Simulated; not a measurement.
System: antifluorite Li2Te. Method: Hartree–Fock (PAW).

Input:

Input:
```yaml
crystal:
  lattice:
    - [0.0, 3.3460435198, 3.3460435198]
    - [3.3460435198, 0.0, 3.3460435198]
    - [3.3460435198, 3.3460435198, 0.0]
  atoms:
    - { symbol: Li, position: [0.25, 0.25, 0.25] }
    - { symbol: Li, position: [0.75, 0.75, 0.75] }
    - { symbol: Te, position: [0.0, 0.0, 0.0] }
basis:
  ecutwfc: 460
  ecutrho_ratio: 4
  xc_grid: 2
kpoints:
  mp_grid: { grid: [8, 8, 8] }
hamiltonian:
  xc: hf
  dispersion: none
  pseudopotentials: { kind: paw }
scf:
  occupations: { method: fermi_dirac, width: 0.01 }
  convergence: { dr2_threshold: 0.0000000003 }
output:
  forces: true
  stress: true
  eigenvalues: true
```

Excerpt of the program's output:

```
WARN output.stress: scf.exx.energy_threshold = 1e-6 eV is looser than the 3e-8 eV advised for a stress under a hybrid functional (1e-8 eV for each atom of the …
Crystal: 3 atoms, lattice volume = 74.925 Å³
Basis set: ecut = 460 eV, 1687 PW (Γ), exchange–correlation on 72×72×72 points (8 copies of the dense FFT grid, shifted against one another)
Bands: 15, of which v1, the nominal top of the filled ones, is band 11 counted from 1 (10 counted from 0)
Symmetry: 48 space group operations
Space group: Fm-3m (ITA 225), of the structure as read, at distance tolerance 4.2e-5 Å
k-points: 29 of 512
Functional: x = pbe(κ = 0.804, μ = 0.2195149727645171), c = none, warm-up for x = 0 pbe(κ = 0.804, μ = 0.2195149727645171) + 1 exact, c = none
SCF iter   1: F=—  HF=-7311.940762 eV  |F-HF|=—  |Δ(HF+E_count)|=         —  Δρ=2.68e-3  dr2=5.55e-3
SCF iter   2: F=-7311.937135 eV  HF=-7311.937268 eV  |F-HF|=1.34e-4  |Δ(HF+E_count)|=   3.49e-3  Δρ=6.46e-4  dr2=4.24e-4
Crystal: 3 atoms, lattice volume = 74.925 Å³
Initial density: handed on by an earlier stage of this run
Functional: x = 0 pbe(κ = 0.804, μ = 0.2195149727645171) + 1 exact, c = none
  ...
Crystal: 3 atoms, lattice volume = 74.925 Å³
Crystal: 3 atoms, lattice volume = 74.925 Å³
SCF 4 converged in 4 iterations: F = -7328.506409 eV  dr2 = 7.50e-11
Crystal: 3 atoms, lattice volume = 74.925 Å³
SCF iter   2: F=—  HF=-7328.506409 eV  |F-HF|=—  |Δ(HF+E_count)|=  8.27e-10  Δρ=7.85e-7  dr2=6.77e-10
SCF iter   3: F=-7328.506409 eV  HF=-7328.506409 eV  |F-HF|=3.64e-11  |Δ(HF+E_count)|=  3.24e-10  Δρ=1.55e-7  dr2=1.01e-10
SCF 5 converged in 3 iterations: F = -7328.506409 eV  dr2 = 1.01e-10
Free energy (F): -7328.506409 eV
Internal energy: -7328.506409 eV  (E = F + TS)
E sigma→0 (E₀):  -7328.506409 eV
Fermi energy:    4.918954 eV
--- Forces (eV/Å), atoms counted from 1 ---
  atom   1  Li     0.00000000     0.00000000    -0.00000000
  atom   2  Li    -0.00000000    -0.00000000    -0.00000000
  atom   3  Te     0.00000000    -0.00000000    -0.00000000
--- Stress (GPa, compression-positive) ---
       -0.003357       0.000000      -0.000000
       -0.000000      -0.003357       0.000000
        0.000000      -0.000000      -0.003357
  P = ⅓ Tr σ = -0.0034 GPa (-0.034 kbar)
```

The PAW data were made under PBE.

Cost on a shared machine: very roughly 2.7 core-minutes.
